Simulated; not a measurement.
A structure of arsenene on arsenene (facing atoms over hollows or bridges; arsenene a predicted or substrate-bound sheet, here free) off equilibrium:

```yaml
crystal:
  lattice:
    - [3.57185, 0.00000, 0.00000]
    - [-1.78592, 3.09331, 0.00000]
    - [0.00000, 0.00000, 24.15000]
  atoms:
    - { symbol: As, position: [0.33333, 0.66667, 0.37267] }
    - { symbol: As, position: [0.66666, 0.33333, 0.43064] }
    - { symbol: As, position: [0.33333, 0.66667, 0.56936] }
    - { symbol: As, position: [0.66666, 0.33333, 0.62733] }
```

These are PBE+D3(BJ) (plane waves to 420 eV, PAW) values and carry that method's errors. No spin–orbit coupling. Its k-point mesh 9×9×1, Fermi–Dirac width 0.01 eV. A dipole correction is on.

Problem. What forces act on the atoms (eV/Å, in the order given)?

Solution. 
```
atom     Fx     Fy      Fz
----  -----  -----  ------
As1   0.000  0.000   0.059
As2   0.000  0.000   0.032
As3   0.000  0.000  -0.033
As4   0.000  0.000  -0.059
```
